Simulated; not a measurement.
SrTiO3: strain along the normal

SrTiO3 (cubic perovskite, Pm-3m, 12.199 Å³/atom and stress up to 0.01 GPa in the relaxed cell) under an equal strain ε in the (001) plane with the normal axis free, as in a coherent film. PBE in a plane-wave DFT program (PAW, default set), 420 eV, 8×8×8 Γ-centred mesh, Fermi-Dirac smearing 0.05 eV; ions are relaxed, or left where forces stay under 0.02 eV/Å, within the symmetry of each cell.

Here s stands for strain and y for normal strain.

| strain (%) | normal strain (%) |
|---|---|
| -1.20 | 0.79 |
| -0.60 | 0.38 |
| 0.00 | 0.00 |
| 0.60 | -0.37 |
| 1.20 | -0.72 |
| 3.00 | ? |

The 5 complete rows are fitted with a straight line, y against s. Means: s 0, y 0.016. About the means, the sum of products is -2.2620 and the sum of squares of s is 3.6000; the slope is their ratio. Least squares gives y = 0.016 - 0.6283·s. Residuals (row less fit): 0.020, -0.013, -0.016, -0.009, 0.018; standard error 0.020 (degrees of freedom: 3). The slope, -0.63 ± 0.01, is the elastic response of the normal axis, −2C12/C11 for this plane.

Task: What does the fit predict for y at s = 3.00, and how far is the calculated value from it?

Result: y = 0.016 - 0.6283 × 3.0 = -1.869%. The calculation gives -1.70%, 0.169% above the prediction (6.8 % of the range of y in the table). The row lies outside the fitted rows, so this is an extrapolation. From the scatter of the fitted rows alone, a prediction at this place has a standard error of 0.039%, so the miss is 4.3 times that.

A polynomial of degree 2 through the 10 other runs of the series gives -1.69 there, so most of the miss is curvature that the fit leaves out. The primitive cell can neither tilt nor turn polar against its symmetry, as such crystals can under strain. SrTiO3 is here the ideal cubic form; the compound is cubic at room temperature and distorts, by tilts of its octahedra, only at low temperature. Rows are the converged runs of the series near zero and its far end; series whose fitted rows scatter by over a few per cent of the range, as at a crossing or softening among them, aren't shown in this form, nor equations of state whose B0' disagrees with the runs' pressures. Most that stay on the fit to the last digits aren't either.
